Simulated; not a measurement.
Base system: KF in the rock salt structure (space group Fm-3m, No. 225).

```
KF
1.0
    0.00000     2.71037     2.71037
    2.71037     0.00000     2.71037
    2.71037     2.71037     0.00000
K F
1 1
Direct
  0.00000   0.00000   0.00000
  0.50000   0.50000   0.50000
```

Cartesian axes are those of the cell as printed.

Calculations: plane-wave PAW DFT at the PBE level (unnamed code 420 eV), without spin-orbit coupling.

Strains are applied to the cell and any free atomic positions relax.

One change was made to it. Results:

```json
[
 {"quantity": "valence-band top at Γ (three highest levels, from the VBM)", "base": "0.00, 0.00, 0.00 eV", "after": "0.00, -0.01, -0.01 eV"},
 {"quantity": "band gap", "base": "5.96 eV", "after": "6.00 eV"},
 {"quantity": "energy relative to the base (free energy F)", "base": "0 meV/atom", "after": "+0.4 meV/atom"}
]
```

Task: Name the change that was made.
(A) uniaxial strain ε_zz = −2.50 %
(B) uniaxial strain ε_zz = −1.00 %
(C) uniaxial strain ε_zz = +1.50 %

Result: B, uniaxial strain ε_zz = −1.00 %. For comparison, the band gap in the other runs: uniaxial strain ε_zz = −2.50 % gives 6.06 eV; uniaxial strain ε_zz = +1.50 % gives 5.88 eV.

Gaps are read on the SCF mesh and a high-symmetry path. Stability against distortions was not tested.
